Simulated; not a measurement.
Consider this model of amorphous Hf18O36Cu.

```yaml
crystal:
  lattice:
    - [8.92138, 0.00000, 0.00000]
    - [0.00000, 8.92138, 0.00000]
    - [0.00000, 0.00000, 8.92138]
  atoms:
    - { symbol: Hf, position: [0.85008, 0.34228, 0.25251] }
    - { symbol: Hf, position: [0.12365, 0.12967, 0.21104] }
    - { symbol: Hf, position: [0.70624, 0.03224, 0.05638] }
    - { symbol: Hf, position: [0.31801, 0.64521, 0.86545] }
    - { symbol: Hf, position: [0.75804, 0.74402, 0.34866] }
    - { symbol: Hf, position: [0.43227, 0.61009, 0.48714] }
    - { symbol: Hf, position: [0.38634, 0.83235, 0.21425] }
    - { symbol: Hf, position: [0.04189, 0.94581, 0.86015] }
    - { symbol: Hf, position: [0.05575, 0.70360, 0.18468] }
    - { symbol: Hf, position: [0.75404, 0.09340, 0.61998] }
    - { symbol: Hf, position: [0.47125, 0.22312, 0.31411] }
    - { symbol: Hf, position: [0.38204, 0.01455, 0.61652] }
    - { symbol: Hf, position: [0.17630, 0.33488, 0.53571] }
    - { symbol: Hf, position: [0.96535, 0.51332, 0.83479] }
    - { symbol: Hf, position: [0.69218, 0.75218, 0.72011] }
    - { symbol: Hf, position: [0.10313, 0.78722, 0.56184] }
    - { symbol: Hf, position: [0.32090, 0.27075, 0.92764] }
    - { symbol: Hf, position: [0.66237, 0.37056, 0.94657] }
    - { symbol: O, position: [0.45317, 0.46023, 0.92062] }
    - { symbol: O, position: [0.99683, 0.37428, 0.66216] }
    - { symbol: O, position: [0.80585, 0.22342, 0.44501] }
    - { symbol: O, position: [0.06649, 0.32155, 0.33646] }
    - { symbol: O, position: [0.54483, 0.12647, 0.50918] }
    - { symbol: O, position: [0.00762, 0.00305, 0.64437] }
    - { symbol: O, position: [0.33213, 0.83394, 0.47025] }
    - { symbol: O, position: [0.21058, 0.57599, 0.58780] }
    - { symbol: O, position: [0.25882, 0.12104, 0.41495] }
    - { symbol: O, position: [0.67448, 0.59930, 0.53258] }
    - { symbol: O, position: [0.93957, 0.70467, 0.69457] }
    - { symbol: O, position: [0.72379, 0.27014, 0.75740] }
    - { symbol: O, position: [0.53042, 0.01197, 0.21999] }
    - { symbol: O, position: [0.88848, 0.39918, 0.02339] }
    - { symbol: O, position: [0.47267, 0.66755, 0.70411] }
    - { symbol: O, position: [0.24684, 0.63574, 0.25913] }
    - { symbol: O, position: [0.62520, 0.34259, 0.19673] }
    - { symbol: O, position: [0.29153, 0.20868, 0.70374] }
    - { symbol: O, position: [0.79012, 0.83807, 0.14889] }
    - { symbol: O, position: [0.89461, 0.12226, 0.16704] }
    - { symbol: O, position: [0.81059, 0.95017, 0.86316] }
    - { symbol: O, position: [0.39170, 0.39427, 0.44818] }
    - { symbol: O, position: [0.56176, 0.95067, 0.73175] }
    - { symbol: O, position: [0.23525, 0.86020, 0.75261] }
    - { symbol: O, position: [0.73856, 0.58303, 0.86602] }
    - { symbol: O, position: [0.99081, 0.81423, 0.37642] }
    - { symbol: O, position: [0.88803, 0.56903, 0.27434] }
    - { symbol: O, position: [0.13392, 0.12041, 0.96500] }
    - { symbol: O, position: [0.17831, 0.45786, 0.90267] }
    - { symbol: O, position: [0.54029, 0.68964, 0.30020] }
    - { symbol: O, position: [0.07287, 0.72071, 0.95416] }
    - { symbol: O, position: [0.17213, 0.91091, 0.17330] }
    - { symbol: O, position: [0.42092, 0.77382, 0.00759] }
    - { symbol: O, position: [0.30465, 0.25663, 0.15653] }
    - { symbol: O, position: [0.52690, 0.16906, 0.96198] }
    - { symbol: O, position: [0.74286, 0.87986, 0.52738] }
    - { symbol: Cu, position: [0.75617, 0.40549, 0.55439] }
```

Methods: PBE, scalar-relativistic without spin-orbit coupling; r2SCAN, scalar-relativistic without spin-orbit coupling; HSE06, scalar-relativistic without spin-orbit coupling. Neutral PBE cell, which sets geometry, pressure and energy: sampling: a 2×2×2 Γ-centred mesh; Fermi-Dirac width 0.02 eV; collinear spin, started from a total moment of 1 μB. In the spin-polarised cell the level spacing at the Fermi energy can part levels of unlike spin. Exact exchange is cut at the faces of this 9 Å cell, which leaves hybrid gaps a finite-size error.

The cell was made by melting and quenching with the CHGNet potential and then relaxed with DFT. O atoms were pushed apart under 1.9 Å during the dynamics, to hinder bonds among them. The hot cell started wider than the set density and was brought back towards it in steps. It is the lowest in DFT energy of 2 quenches. It is a model cell: composition and starting density were chosen by hand, and all elements were melted together. No dispersion term was used. Its density started from a set value of 9.01 and ended at 9.01 g/cm³. Cooling (nominally 300 K/ps over its main leg) ran many orders faster than in experiment, which tends to leave more defects and strain. A cell of this size samples the disorder only roughly. The volume was held where the preparation left it.

**Question.** Give the pressure, the energy against reference phases and the spacing of the highest filled and lowest empty levels.

**Answer.** 
```json
{
 "Pressure on a 2×2×2 Γ-centred mesh": "3.33 GPa",
 "Largest force and stress component on that mesh (the relaxation ran on the zone centre alone)": "0.19 eV/Å and 4.5 GPa",
 "Energy relative to HfO2 (P2_1/c) + fcc Cu (lowest mix at this level among the phases computed, not always the ambient ones)": "0.251 eV/atom",
 "Level spacing at the Fermi energy on a 2×2×2 Γ-centred mesh (PBE)": "0.58 eV",
 "Level spacing at the Fermi energy at the zone centre (PBE)": "0.67 eV",
 "Level spacing at the Fermi energy at the zone centre (r2SCAN)": "0.99 eV",
 "Level spacing at the Fermi energy at the zone centre (HSE06)": "1.55 eV",
 "Distance between the nearest levels spread over more than a fifth of the atoms or a third of the atoms of their main element (six at least) (PBE, zone centre)": "0.67 eV",
 "net_moment": "1.00 μB"
}
```

**Question.** At PBE and the zone centre, how localised are the states just below and above the Fermi level (participation number: the atoms over which a state spreads)?

**Answer.** The highest filled state is spread over 8.3 atoms' worth, largest on Hf3, with weights by element (charge in smoothed Voronoi cells) Hf 0.60, O 0.39, Cu 0.01. The lowest empty state is spread over 17.3 atoms' worth, largest on Hf3, with weights by element (charge in smoothed Voronoi cells) Hf 0.63, O 0.37, Cu 0.01.

Cut-offs for bonds: Hf-Hf 3.34 Å, Hf-O 2.86 Å, Hf-Cu 3.12 Å, O-O 1.58 Å, O-Cu 2.38 Å, Cu-Cu 2.90 Å. Two cations that share two anions don't count as bonded, nor two that share one unless they lie closer than Hf-Hf 3.25 Å, Hf-Cu 3.04 Å, Cu-Cu 2.82 Å.

Added carriers, by PBE, scalar-relativistic without spin-orbit coupling on the zone centre alone. Charged cells keep the cell fixed and stand in a uniform background, with no image correction, at a width of 0.01 eV; where the count is odd the moment is locked at 1 μB, unless the neutral cell bore moments. Each starts from the undistorted neutral geometry alone. PBE's self-interaction favours spread-out carriers, so it can miss traps that a hybrid finds.

**Question.** What happens at PBE when the cell takes an extra electron and the atoms relax?

**Answer.** Relaxation lowers the charged cell by 0.51 eV. The largest moves are O21 0.70 Å, O24 0.58 Å, O35 0.57 Å, Hf10 0.52 Å. Bonds broken: Hf10-O24, Hf11-O27. Bonds formed: Hf11-O21, Hf12-O24. Made neutral again at that geometry, the cell lies +0.50 eV from the neutral start.

**Question.** What happens at PBE when the cell takes a hole and the atoms relax?

**Answer.** Relaxation lowers the charged cell by 0.55 eV. The largest moves are Hf3 0.13 Å, O38 0.12 Å, O37 0.11 Å, O53 0.10 Å. No bond crosses its cut-off with a change of over 0.15 Å (metal-metal contacts aside). Made neutral again at that geometry, the cell lies +0.32 eV from the neutral start.
